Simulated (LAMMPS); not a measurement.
LAMMPS 22 Jul 2025, classical MD, Tersoff (GaN.tersoff): GaN, 2744 atoms.

```json
{
 "task": "MD, nve",
 "potential": "Tersoff, GaN.tersoff",
 "copies_of_the_repeat_unit": "7×7×7",
 "shape (slab and sphere leave vacuum in the box)": "bulk",
 "steps": "2000",
 "timestep": "1 fs",
 "thermo": "50",
 "newton": "on (default)",
 "atom_modify sort (bins of 2 Å where set)": "1000 (default)",
 "comm_style": "brick (default)",
 "box": "22.3 × 38.7 × 36.3 Å",
 "start": "generated wurtzite lattice, warmed in an untimed run"
}
```

All runs start from one configuration, warmed at this fixed volume for 1000 steps under a thermostat at 600 K. The run at a skin of 2 Å has a mean temperature of 597 K and a mean pressure of -0.3 GPa.

One run each, on a shared machine, so no times are given.

With neigh_modify every 1 delay 0 check yes, skins of 0.1, 0.3, 0.5, 1, 1.5, 2, 3 Å were run. Further schedules:
- skin 2 Å, every 10 delay 0 check yes
- skin 0.3 Å, every 20 delay 0 check no
- skin 1 Å, every 1 delay 10 check yes
- skin 1 Å, every 100 delay 0 check no
- skin 0.3 Å, every 100 delay 0 check no
- skin 1 Å, every 10 delay 0 check yes
- skin 2 Å, every 100 delay 0 check no

A schedule rebuilds too seldom if it shows a dangerous build, rebuilds less often than the check at every step does at that skin, or fails.

Q: How often does the distance check rebuild the lists at each skin, and which schedules rebuild too seldom?

A: With the check at every step the rebuilds are 863 at 0.1 Å, 308 at 0.3 Å, 179 at 0.5 Å, 35 at 1 Å, 1 at 1.5 Å, 0 at 2 Å, 0 at 3 Å. Too seldom: skin 0.3 Å, every 20 delay 0 check no; skin 1 Å, every 100 delay 0 check no; skin 0.3 Å, every 100 delay 0 check no; skin 1 Å, every 10 delay 0 check yes.

```json
[
 {"setting": "skin 0.1 Å, every 1 delay 0 check yes", "rebuilds": "863", "dangerous builds": "—", "list entries an atom": "10.7", "change of the total energy (meV/atom)": "+0.053"},
 {"setting": "skin 0.3 Å, every 1 delay 0 check yes", "rebuilds": "308", "dangerous builds": "—", "list entries an atom": "16.8", "change of the total energy (meV/atom)": "+0.048"},
 {"setting": "skin 0.5 Å, every 1 delay 0 check yes", "rebuilds": "179", "dangerous builds": "—", "list entries an atom": "18.1", "change of the total energy (meV/atom)": "+0.051"},
 {"setting": "skin 1 Å, every 1 delay 0 check yes", "rebuilds": "35", "dangerous builds": "—", "list entries an atom": "26.0", "change of the total energy (meV/atom)": "+0.047"},
 {"setting": "skin 1.5 Å, every 1 delay 0 check yes", "rebuilds": "1", "dangerous builds": "—", "list entries an atom": "34.7", "change of the total energy (meV/atom)": "+0.049"},
 {"setting": "skin 2 Å, every 1 delay 0 check yes", "rebuilds": "0", "dangerous builds": "—", "list entries an atom": "47.0", "change of the total energy (meV/atom)": "+0.052"},
 {"setting": "skin 3 Å, every 1 delay 0 check yes", "rebuilds": "0", "dangerous builds": "—", "list entries an atom": "83.6", "change of the total energy (meV/atom)": "+0.052"},
 {"setting": "skin 2 Å, every 10 delay 0 check yes", "rebuilds": "0", "dangerous builds": "0", "list entries an atom": "47.0", "change of the total energy (meV/atom)": "+0.052"},
 {"setting": "skin 0.3 Å, every 20 delay 0 check no", "rebuilds": "100", "dangerous builds": "not counted", "list entries an atom": "16.7", "change of the total energy (meV/atom)": "+0.30"},
 {"setting": "skin 1 Å, every 1 delay 10 check yes", "rebuilds": "35", "dangerous builds": "0", "list entries an atom": "26.0", "change of the total energy (meV/atom)": "+0.047"},
 {"setting": "skin 1 Å, every 100 delay 0 check no", "rebuilds": "20", "dangerous builds": "not counted", "list entries an atom": "26.0", "change of the total energy (meV/atom)": "+0.047"},
 {"setting": "skin 0.3 Å, every 100 delay 0 check no", "rebuilds": "20", "dangerous builds": "not counted", "list entries an atom": "15.9", "change of the total energy (meV/atom)": "+230"},
 {"setting": "skin 1 Å, every 10 delay 0 check yes", "rebuilds": "32", "dangerous builds": "0", "list entries an atom": "26.0", "change of the total energy (meV/atom)": "+0.045"},
 {"setting": "skin 2 Å, every 100 delay 0 check no", "rebuilds": "20", "dangerous builds": "not counted", "list entries an atom": "47.0", "change of the total energy (meV/atom)": "+0.055"}
]
```

Where the energy changes as in the checked runs, the late rebuilds cost nothing that shows in this run. List entries are as LAMMPS prints them (Ave neighs/atom).
